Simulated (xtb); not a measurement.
xtb 6.7.1, GFN2-xTB: Fe(NMe2)(acac) (CC1=CC(C)=[O]->[Fe]([O]1)[N](C)C), charge 0, multiplicity 5, 24 atoms. The geometry is a generated start, not checked to be a minimum at this level.

method: GFN2-xTB
--acc: 1 (default)
--etemp (K): 300 (default)
detailed input (--input): none: ANC optimiser, Lindh (1995) Hessian, microcycle=20, maxdispl=1.0, hlow=0.01 (default)
basis functions: 63
valence electrons: 66

```xyz
24

Fe     1.6546    -1.0086     0.5589
N      2.3015     0.8223     0.1160
C      2.0382     1.9934     0.9032
C      2.8633     1.1495    -1.1638
H      2.9625     2.5529     1.1134
H      1.3526     2.6765     0.3799
H      1.5843     1.6993     1.8489
H      2.2134     1.8406    -1.7215
H      3.8452     1.6359    -1.0579
H      2.9866     0.2368    -1.7495
C     -1.6525    -1.6508    -2.3461
C     -0.9555    -1.3691    -1.0290
C     -1.7700    -1.0013     0.0506
C     -1.3005    -0.6772     1.3291
C     -2.3249    -0.2518     2.3625
O     -0.0907    -0.7003     1.6871
O      0.3003    -1.4767    -0.9950
H     -2.5106    -2.3005    -2.1945
H     -2.0037    -0.7142    -2.7749
H     -0.9557    -2.1156    -3.0384
H     -2.8325    -0.9419    -0.1251
H     -2.4951     0.8197     2.2695
H     -3.2696    -0.7670     2.2165
H     -1.9412    -0.4519     3.3601
```

Charge 0 and multiplicity 5 are set for this test and not shown to be the ground state. GFN-xTB has no spin term: --uhf 4 sets the occupations alone.

The structure is relaxed from this start with --opt LEVEL for the levels crude, sloppy, loose, lax, normal, tight, vtight, extreme, once each. Up to the end of the extreme run atoms move by at most 0.46 Å along an axis.

Problem. Which level is enough to come within 5 meV of the tightest end point?

Solution. normal: 20 cycles against 43, ending 0.62 meV above.

| level | cycles | energy above the extreme run (meV) | gradient norm (eV/Å) |
|---|---|---|---|
| crude | 1 | 9.8 | 0.070 |
| sloppy | 1 | 9.8 | 0.070 |
| loose | 1 | 9.8 | 0.070 |
| lax | 1 | 9.8 | 0.070 |
| normal | 20 | 0.62 | 0.027 |
| tight | 31 | 0.055 | 0.0081 |
| vtight | 41 | under 0.01 | 0.0015 |
| extreme | 43 | — | 0.0014 |
